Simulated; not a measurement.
Base system: YN in the rock salt structure (space group Fm-3m, No. 225; a = 4.906 Å).

Computed with PBE, scalar-relativistic without spin-orbit coupling.

For the base:

The smallest direct gap is 0.61 eV. The shortest interatomic distance comes out as 2.453 Å and the width of the top valence band is 2.22 eV. The density is 5.79 g/cm³.

Now apply this change: a hydrostatic pressure of 15 GPa.

**Question.** Predict the new smallest direct gap, shortest interatomic distance, width of the top valence band, density and mean deformation potential of the indirect gap (Γ to X), ΔEg/Δln V.

**Answer.** The smallest direct gap drops by 0.22 eV, from 0.61 eV to 0.39 eV; the shortest interatomic distance shrinks by 0.064 Å to 2.389 Å; the width of the top valence band increases by 0.22 eV, from 2.22 eV to 2.44 eV; the density grows by 0.48 g/cm³ (5.79 g/cm³ → 6.27 g/cm³); the indirect gap (Γ to X) falls from 0.21 eV to 0.06 eV, so that its mean deformation potential ΔEg/Δln V amounts to +1.8 eV.

Load acts through the strain it causes; cell and atoms are relaxed under it. Stability against distortions was not tested. Competing high-pressure phases were not computed. The zero or small gap of YN can change with the level of theory.
